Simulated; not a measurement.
Slab thickness and the (110) surface of zinc-blende GaAs: the same face, mesh and vacuum, all atoms relaxed.

Method: PBE (plane waves to 420 eV, PAW).

```tsv
atoms	thickness (Å)	γ (J/m²)	ionisation potential, top face (eV)	rough cost
8	6.6	___	___	around 2.6 core-minutes (rough)
10	8.6	___	___	very roughly 3 core-minutes
12	10.6	0.56	4.91	around 4 core-minutes (rough)
14	12.7	0.56	4.85	roughly 12 core-minutes
16	14.7	0.56	4.81	around 6 core-minutes (rough)
18	16.7	0.56	4.85	very roughly 7 core-minutes
22	20.8	0.56	___	roughly 11 core-minutes
```

Question: Complete the blanks.

Answer: 
- 8, γ (J/m²): 0.55
- 8, ionisation potential, top face (eV): 4.59
- 10, γ (J/m²): 0.57
- 10, ionisation potential, top face (eV): 4.76
- 22, ionisation potential, top face (eV): 4.86
